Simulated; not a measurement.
A structure of InSe on WSe2 (WSe2 trigonal-prismatic (1H); with Se of the lower layer towards Se of the upper; layers strained to one cell) off equilibrium:

```xyz
75
Lattice="11.8460 0.0000 0.0000 -5.9230 10.2589 0.0000 0.0000 0.0000 29.9400" Properties=species:S:1:pos:R:3 pbc="T T T"
Se    -1.8225     7.3654     9.0000
Se     0.4556     4.9979     9.0000
Se     1.3668     8.1545     9.0000
Se    -4.1005     9.7328     9.0000
Se     2.7337     2.6305     9.0000
Se     3.6449     5.7871     9.0000
Se     4.5561     8.9436     9.0000
Se     5.0118     0.2631     9.0000
Se     5.9230     3.4196     9.0000
Se     6.8342     6.5762     9.0000
Se     8.2011     1.0522     9.0000
Se     9.1123     4.2088     9.0000
Se    -0.4556     1.8413     9.0000
W     -2.2781     9.2067    10.6800
W      0.0000     6.8393    10.6800
W      0.9112     9.9958    10.6800
W      1.3668     1.3152    10.6800
W      2.2781     4.4718    10.6800
W      3.1893     7.6284    10.6800
W     10.0235     0.5261    10.6800
W      4.5561     2.1044    10.6800
W      5.4674     5.2610    10.6800
W      6.3786     8.4176    10.6800
W      7.7454     2.8935    10.6800
W     -3.1893     6.0501    10.6800
W     -0.9112     3.6827    10.6800
Se    -1.8225     7.3654    12.3600
Se     0.4556     4.9979    12.3600
Se     1.3668     8.1545    12.3600
Se    -4.1005     9.7328    12.3600
Se     2.7337     2.6305    12.3600
Se     3.6449     5.7871    12.3600
Se     4.5561     8.9436    12.3600
Se     5.0118     0.2631    12.3600
Se     5.9230     3.4196    12.3600
Se     6.8342     6.5762    12.3600
Se     8.2011     1.0522    12.3600
Se     9.1123     4.2088    12.3600
Se    -0.4556     1.8413    12.3600
Se     9.8716     1.1399    15.5600
Se     7.8973     4.5595    15.5600
Se     5.9230     7.9791    15.5600
Se     1.9743     1.1399    15.5600
Se     0.0000     4.5595    15.5600
Se    -1.9743     7.9791    15.5600
Se     5.9230     1.1399    15.5600
Se     3.9487     4.5595    15.5600
Se     1.9743     7.9791    15.5600
In     0.0000     0.0000    16.8400
In    -1.9743     3.4196    16.8400
In    -3.9487     6.8393    16.8400
In     3.9487     0.0000    16.8400
In     1.9743     3.4196    16.8400
In     0.0000     6.8393    16.8400
In     7.8973     0.0000    16.8400
In     5.9230     3.4196    16.8400
In     3.9487     6.8393    16.8400
In     0.0000     0.0000    19.6600
In    -1.9743     3.4196    19.6600
In    -3.9487     6.8393    19.6600
In     3.9487     0.0000    19.6600
In     1.9743     3.4196    19.6600
In     0.0000     6.8393    19.6600
In     7.8973     0.0000    19.6600
In     5.9230     3.4196    19.6600
In     3.9487     6.8393    19.6600
Se     9.8716     1.1399    20.9400
Se     7.8973     4.5595    20.9400
Se     5.9230     7.9791    20.9400
Se     1.9743     1.1399    20.9400
Se     0.0000     4.5595    20.9400
Se    -1.9743     7.9791    20.9400
Se     5.9230     1.1399    20.9400
Se     3.9487     4.5595    20.9400
Se     1.9743     7.9791    20.9400
```

Method: PBE+D3(BJ) (plane waves to 420 eV, PAW). No spin–orbit coupling. Its k-point mesh 3×3×1, Fermi–Dirac width 0.01 eV. A dipole correction is on.

**Question.** What forces act on the atoms (eV/Å, in the order given)?

**Answer.** 
```json
[
 {"atom": "Se1", "Fx": "0.002", "Fy": "-0.002", "Fz": "-0.085"},
 {"atom": "Se2", "Fx": "0.000", "Fy": "0.002", "Fz": "-0.085"},
 {"atom": "Se3", "Fx": "-0.002", "Fy": "-0.001", "Fz": "-0.085"},
 {"atom": "Se4", "Fx": "0.001", "Fy": "-0.001", "Fz": "-0.077"},
 {"atom": "Se5", "Fx": "0.001", "Fy": "0.000", "Fz": "-0.078"},
 {"atom": "Se6", "Fx": "-0.002", "Fy": "0.000", "Fz": "-0.081"},
 {"atom": "Se7", "Fx": "-0.002", "Fy": "0.000", "Fz": "-0.077"},
 {"atom": "Se8", "Fx": "0.001", "Fy": "-0.002", "Fz": "-0.081"},
 {"atom": "Se9", "Fx": "0.000", "Fy": "0.000", "Fz": "-0.079"},
 {"atom": "Se10", "Fx": "0.000", "Fy": "-0.001", "Fz": "-0.078"},
 {"atom": "Se11", "Fx": "-0.001", "Fy": "0.001", "Fz": "-0.078"},
 {"atom": "Se12", "Fx": "0.001", "Fy": "0.002", "Fz": "-0.081"},
 {"atom": "Se13", "Fx": "0.001", "Fy": "0.002", "Fz": "-0.077"},
 {"atom": "W14", "Fx": "-0.003", "Fy": "-0.031", "Fz": "0.006"},
 {"atom": "W15", "Fx": "0.000", "Fy": "0.000", "Fz": "-0.058"},
 {"atom": "W16", "Fx": "-0.024", "Fy": "-0.003", "Fz": "0.004"},
 {"atom": "W17", "Fx": "0.013", "Fy": "0.001", "Fz": "0.042"},
 {"atom": "W18", "Fx": "0.010", "Fy": "0.022", "Fz": "0.004"},
 {"atom": "W19", "Fx": "-0.026", "Fy": "0.018", "Fz": "0.006"},
 {"atom": "W20", "Fx": "-0.008", "Fy": "0.011", "Fz": "0.042"},
 {"atom": "W21", "Fx": "-0.001", "Fy": "-0.004", "Fz": "0.052"},
 {"atom": "W22", "Fx": "-0.003", "Fy": "0.003", "Fz": "0.052"},
 {"atom": "W23", "Fx": "-0.005", "Fy": "-0.012", "Fz": "0.042"},
 {"atom": "W24", "Fx": "0.004", "Fy": "0.001", "Fz": "0.052"},
 {"atom": "W25", "Fx": "0.014", "Fy": "-0.019", "Fz": "0.004"},
 {"atom": "W26", "Fx": "0.028", "Fy": "0.013", "Fz": "0.006"},
 {"atom": "Se27", "Fx": "0.016", "Fy": "-0.093", "Fz": "-0.224"},
 {"atom": "Se28", "Fx": "0.073", "Fy": "0.060", "Fz": "-0.224"},
 {"atom": "Se29", "Fx": "-0.089", "Fy": "0.033", "Fz": "-0.224"},
 {"atom": "Se30", "Fx": "-0.013", "Fy": "-0.052", "Fz": "0.100"},
 {"atom": "Se31", "Fx": "0.012", "Fy": "0.022", "Fz": "0.076"},
 {"atom": "Se32", "Fx": "-0.025", "Fy": "0.093", "Fz": "-0.016"},
 {"atom": "Se33", "Fx": "-0.038", "Fy": "0.037", "Fz": "0.100"},
 {"atom": "Se34", "Fx": "-0.068", "Fy": "-0.069", "Fz": "-0.016"},
 {"atom": "Se35", "Fx": "0.000", "Fy": "0.000", "Fz": "0.115"},
 {"atom": "Se36", "Fx": "0.013", "Fy": "-0.022", "Fz": "0.076"},
 {"atom": "Se37", "Fx": "-0.025", "Fy": "-0.001", "Fz": "0.076"},
 {"atom": "Se38", "Fx": "0.093", "Fy": "-0.024", "Fz": "-0.016"},
 {"atom": "Se39", "Fx": "0.052", "Fy": "0.014", "Fz": "0.100"},
 {"atom": "Se40", "Fx": "-0.002", "Fy": "-0.028", "Fz": "-0.395"},
 {"atom": "Se41", "Fx": "-0.069", "Fy": "0.019", "Fz": "-0.359"},
 {"atom": "Se42", "Fx": "0.025", "Fy": "0.013", "Fz": "-0.395"},
 {"atom": "Se43", "Fx": "-0.024", "Fy": "0.015", "Fz": "-0.395"},
 {"atom": "Se44", "Fx": "-0.084", "Fy": "-0.069", "Fz": "-0.209"},
 {"atom": "Se45", "Fx": "-0.017", "Fy": "0.108", "Fz": "-0.209"},
 {"atom": "Se46", "Fx": "0.051", "Fy": "0.050", "Fz": "-0.359"},
 {"atom": "Se47", "Fx": "0.017", "Fy": "-0.069", "Fz": "-0.359"},
 {"atom": "Se48", "Fx": "0.102", "Fy": "-0.039", "Fz": "-0.209"},
 {"atom": "In49", "Fx": "0.000", "Fy": "0.000", "Fz": "0.535"},
 {"atom": "In50", "Fx": "0.011", "Fy": "-0.005", "Fz": "0.553"},
 {"atom": "In51", "Fx": "-0.027", "Fy": "0.001", "Fz": "0.551"},
 {"atom": "In52", "Fx": "-0.010", "Fy": "-0.007", "Fz": "0.553"},
 {"atom": "In53", "Fx": "0.013", "Fy": "-0.024", "Fz": "0.551"},
 {"atom": "In54", "Fx": "0.000", "Fy": "0.000", "Fz": "0.560"},
 {"atom": "In55", "Fx": "0.014", "Fy": "0.023", "Fz": "0.551"},
 {"atom": "In56", "Fx": "0.000", "Fy": "0.000", "Fz": "0.557"},
 {"atom": "In57", "Fx": "-0.001", "Fy": "0.012", "Fz": "0.553"},
 {"atom": "In58", "Fx": "0.000", "Fy": "0.000", "Fz": "-0.544"},
 {"atom": "In59", "Fx": "-0.012", "Fy": "-0.006", "Fz": "-0.544"},
 {"atom": "In60", "Fx": "-0.001", "Fy": "-0.004", "Fz": "-0.543"},
 {"atom": "In61", "Fx": "0.001", "Fy": "0.013", "Fz": "-0.544"},
 {"atom": "In62", "Fx": "0.004", "Fy": "0.001", "Fz": "-0.543"},
 {"atom": "In63", "Fx": "0.000", "Fy": "0.000", "Fz": "-0.534"},
 {"atom": "In64", "Fx": "-0.003", "Fy": "0.003", "Fz": "-0.543"},
 {"atom": "In65", "Fx": "0.000", "Fy": "0.000", "Fz": "-0.552"},
 {"atom": "In66", "Fx": "0.011", "Fy": "-0.008", "Fz": "-0.544"},
 {"atom": "Se67", "Fx": "0.001", "Fy": "-0.004", "Fz": "0.410"},
 {"atom": "Se68", "Fx": "0.002", "Fy": "0.002", "Fz": "0.413"},
 {"atom": "Se69", "Fx": "0.003", "Fy": "0.003", "Fz": "0.410"},
 {"atom": "Se70", "Fx": "-0.004", "Fy": "0.001", "Fz": "0.410"},
 {"atom": "Se71", "Fx": "-0.002", "Fy": "0.001", "Fz": "0.404"},
 {"atom": "Se72", "Fx": "0.002", "Fy": "0.001", "Fz": "0.404"},
 {"atom": "Se73", "Fx": "0.001", "Fy": "-0.003", "Fz": "0.413"},
 {"atom": "Se74", "Fx": "-0.003", "Fy": "0.001", "Fz": "0.413"},
 {"atom": "Se75", "Fx": "0.000", "Fy": "-0.002", "Fz": "0.404"}
]
```
